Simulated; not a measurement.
**Rh with two functionals, tensor shear ε_yz = +0.42 %**

The reference is Rh in the fcc (Cu type) structure (space group Fm-3m, No. 225; a = 3.8320 Å; relaxed with 0.1 eV smearing). Axes: x, y, z lie along the cube axes.

(Cell as relaxed with PBE.)

Levels (PAW): PBE (420 eV, scalar-relativistic without spin-orbit coupling); r2SCAN (500 eV, spin-orbit coupling left out).

Each level relaxes its own structure.

| base | PBE | r2SCAN |
|---|---|---|
| volume per atom | 14.07 Å³ | 13.73 Å³ |
| lattice parameter a | 3.832 Å | 3.802 Å |
| band gap | zero | zero |

Modification: tensor shear ε_yz = +0.42 % (engineering shear γ = 0.0084); the atoms relax in the strained cell.

```csv
quantity,PBE,r2SCAN
shortest interatomic distance,2.698 Å,2.677 Å
energy relative to the base (free energy F),+0.6 meV/atom,+0.6 meV/atom
"pressure (mean of the normal stresses, compression positive)",0.0 GPa,0.0 GPa
```

PBE's shortest interatomic distance lies 0.021 Å above r2SCAN's (0.8 %); the two agree on the energy relative to the base and pressure. Neither level is exact; r2SCAN is the comparison here, not a measurement.

Whether these cells are dynamically stable was not tested. All final runs are without spin polarisation.
